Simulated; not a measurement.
Base system: K in the bcc (W type) structure (space group Im-3m, No. 229; relaxed with 0.1 eV smearing).

```xyz
1
Lattice="-2.6440 2.6440 2.6440 2.6440 -2.6440 2.6440 2.6440 2.6440 -2.6440" Properties=species:S:1:pos:R:3 pbc="T T T"
K      0.0000     0.0000     0.0000
```

The values are results of Kohn–Sham DFT with the PBE functional, run with PAW and 420 eV plane waves, no spin-orbit coupling, not measurements.

For the base:

```
Item        Value
--------  -------
Pressure  0.0 GPa
```

One thing is altered: every lattice vector is stretched by 1.20 %; the atoms relax in the strained cell.

Problem. What does the calculation give for the energy relative to the base after the change?

Solution. The energy rises by 1.0 meV/atom.

Problem. What does the calculation give for the pressure after the change?

Solution. The pressure falls from 0.0 GPa to -0.12 GPa: the stretched cell is under tension.

Stability against distortions was not tested.
